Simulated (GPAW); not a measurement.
Troubleshooting GPAW: a failed run on LiI (P1, 2 atoms in the cell). The aim is a self-consistent single point with DFT PBE, plane waves, GPAW PAW datasets PBE (gpaw-data 1.0.1).

Cell that was meant: a = 4.2203 Å, b = 4.2203 Å, c = 4.2203 Å, α = 60.00°, β = 60.00°, γ = 60.00°.

Part of the input:

```python
                    [2.984175, 0.000000, 2.984175],
                    [2.984175, 2.984175, 0.000000]],
              scaled_positions=[[0.004202, -0.001889, 0.000539],
                                [0.495798, 0.501889, 0.499461]])

calc = GPAW(mode={'name': 'pw', 'ecut': 550},
            xc='PBE',
```

Log, with long lists cut:

```
Input parameters:
  convergence: {bands: -2,
                forces: 0.001}
  kpts: {gamma: True,
         size: (6, 6, 6)}
  maxiter: 100
  mode: {ecut: 550,
         name: pw}
  nbands: -4
  occupations: {name: fixed-uniform}
  symmetry: {symmorphic: False,
             tolerance: 0.0005}
  xc: PBE

species:
  Li:
    name: Lithium
    Z: 3.0
    valence: 1
    core: 2
    charge: 0.0
    file: Li.PBE.gz

    # Using partial waves for Li as LCAO basis

  I:
    name: Iodine
    Z: 53.0
    valence: 7
    core: 46
    charge: 0.0
    file: I.PBE.gz

    # Using partial waves for I as LCAO basis

Reference energy: -193743.583487  # eV

Spin-paired calculation

Convergence criteria:
 Maximum [total energy] change in last 3 cyles: 0.0005 eV / valence electron
 Maximum integral of absolute [dens]ity change: 0.0001 electrons / valence electron
 Maximum integral of absolute [eigenst]ate change: 4e-08 eV^2 / valence electron
 Maximum change in the atomic [forces] across last 2 cycles: 0.001 eV/Ang OR
Maximum error relative to the maximum force is below inf
 Maximum number of scf [iter]ations: 100

Traceback (most recent call last):
   [... frames left out ...]
ValueError: K-points can only be used with PBCs!
```

Question: Read the log: what does the program object to, and what is the fix?

Answer: The fault is periodic boundary conditions left out; here the program stops on it instead of giving results. To fix it, switch periodicity on. The program stopped before any SCF iteration.

An input that runs soundly differs in these lines (not the only fix; some lines may just follow from the change or write a value another way):
```diff
-                                [0.495798, 0.501889, 0.499461]])
+                                [0.495798, 0.501889, 0.499461]],
+              pbc=True)
```

With that input, the run converged in 23 iterations: free energy E − TS (from the program's reference atoms) -5.8010 eV; top of the valence band (on the code's own zero) 2.11 eV; gap on the k-point mesh 4.36 eV; pressure 0.58 GPa; largest force (vector length) 0.014 eV/Å (DFT PBE, plane waves, GPAW PAW datasets PBE (gpaw-data 1.0.1)).

On the sound input: the starting cell comes from a database of computed structures (which also holds hypothetical and non-ambient phases and stackings), without a prior relaxation at this level. Its atoms were displaced at random from the sites of space group no. 225. Spin-orbit coupling is off.
